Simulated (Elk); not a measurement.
Worked example: self-consistent single point of Rh (Fm-3m, 1 atom in the cell) in Elk.

Method of the run: PBE, all-electron FP-LAPW, Elk's shipped species files, LAPW+lo basis run with Elk.

```
CELL_PARAMETERS angstrom
      0.00000     1.90950     1.90950
      1.90950     0.00000     1.90950
      1.90950     1.90950     0.00000
ATOMIC_POSITIONS crystal
  Rh 0.00000 0.00000 0.00000
```

Reference input (self-consistent single point, DFT, PBE, all-electron FP-LAPW, Elk's shipped species files, LAPW+lo basis): xctype = 20; rgkmax = 8; swidth = 0.00367493 Ha; ngridk = 15 15 15; gmaxvr = 14 1/bohr; nxoapwlo = 1; rmtscf = 0.92; maxscl = 100. This run's input differs from it in these lines:

```diff
@@ -19,3 +19,3 @@
 swidth
-  0.00367493
+  0.0183747
 
@@ -36,3 +36,3 @@
 ngridk
-  15 15 15
+  24 24 24
```

Output, abridged:

```
│ Self-consistent loop started │
│ Loop number : 1 │
 total energy                :     -4783.46974967
│ Loop number : 2 │
 total energy                :     -4783.68018827
RMS change in Kohn-Sham potential (target) :   0.1646936123     (  0.1000000000E-05)
Absolute change in total energy (target)   :   0.2104386011     (  0.1000000000E-03)
│ Loop number : 3 │
 total energy                :     -4783.94020153
RMS change in Kohn-Sham potential (target) :   0.1569682495     (  0.1000000000E-05)
Absolute change in total energy (target)   :   0.3126229110     (  0.1000000000E-03)
│ Loop number : 4 │
   [... lines left out ...]
Absolute change in total energy (target)   :   0.4798920727E-03 (  0.1000000000E-03)
│ Loop number : 14 │
 total energy                :     -4785.36180342
RMS change in Kohn-Sham potential (target) :   0.7275972862E-06 (  0.1000000000E-05)
Absolute change in total energy (target)   :   0.1608943903E-03 (  0.1000000000E-03)
│ Loop number : 15 │
 total energy                :     -4785.36177000
RMS change in Kohn-Sham potential (target) :   0.6558856186E-07 (  0.1000000000E-05)
Absolute change in total energy (target)   :   0.7364422709E-04 (  0.1000000000E-03)
Convergence targets achieved

│ Loop number : 16 │

Energies :
 Fermi                       :     0.439171366074
 total energy                :     -4785.36176798

Density of states at Fermi energy :    34.87377868
 (states/Hartree/unit cell)

Estimated indirect band gap :   0.3049545628E-03
 from k-point    361 to k-point    118
Estimated direct band gap   :   0.7009273622E-02
 at k-point     81

Charges :
 core                        :    28.00000000
 valence                     :    17.00000000
 interstitial                :    1.500928725
 muffin-tins (core leakage)
  species :    1 (Rh)
   atom    1                 :    43.49907127     (  0.7846692185E-07)
 total in muffin-tins        :    43.49907127
 total calculated charge     :    45.00266278
 total charge                :    45.00000000
 error                       :   0.2662776530E-02

│ Self-consistent loop stopped │
```

The run converged in 16 iterations. The count includes the last loop, which Elk runs after its targets are met. Against the reference run the free energy falls by 524 meV/atom.

The starting cell has typed, rounded lattice constants, without a prior relaxation at this level. Its lattice was rescaled by up to half a per cent. Spin polarisation is off. Values depend on the basis (sphere radii, cutoffs, local orbitals), which need not be converged. The log's line on a gap gives a spacing of levels on this mesh, which the program prints for metals too.

Cost on one core of a shared machine: roughly 40 s.
